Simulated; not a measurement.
CdTe: band gap against strain

CdTe (zinc blende, F-43m, 36.232 Å³/atom at rest) under an equal strain ε in the (111) plane with the normal axis free, as in a coherent film. PBE in a plane-wave DFT program (PAW, default set), 420 eV, 9×9×9 Γ-centred mesh, Fermi-Dirac smearing 0.05 eV; ions are relaxed within the symmetry of each cell. Gaps are the smallest over the k-mesh and a band path, without spin-orbit coupling; in all rows the valence edge lies at Γ and the conduction edge at Γ.

Here s stands for strain and Eg for gap.

```csv
strain (%),gap (eV)
-2.50,?
-1.25,0.592
-0.83,0.591
-0.42,0.589
0.00,0.586
```

Fit Eg of the 4 rows that show it with a straight line. Means: s -0.62500, Eg 0.5895. About the means, the sum of products is -0.0041600 and the sum of squares of s is 0.86530; the slope is their ratio. Least squares gives Eg = 0.5865 - 0.00481·s. Residuals (row less fit): -0.0005, 0.0005, 0.0005, -0.0005; standard error 0.0007 (degrees of freedom: 2). Over these rows the gap moves by -0.48 ± 0.08 eV per unit strain.

Estimate the missing Eg (s = -2.50); what did the run itself give?

Eg = 0.5865 - 0.00481 × (-2.50) = 0.5985 eV. The calculation gives 0.580 eV, 0.0185 eV below the prediction (154.2 % of the range of Eg in the table). The row lies outside the fitted rows, so this is an extrapolation. From the scatter of the fitted rows alone, a prediction at this place has a standard error of 0.0016 eV, so the miss is 11.6 times that.

One order more, fitted to all 7 runs of the series, follows each within 0.001, so the miss is the next term of a smooth law. Spin-orbit coupling is left out, which can shift this property for CdTe. Rows are the converged runs of the series near zero and its far end; series whose fitted rows scatter by over a few per cent of the range, as at a crossing or softening among them, aren't shown in this form. Most that stay on the fit to the last digits aren't either.
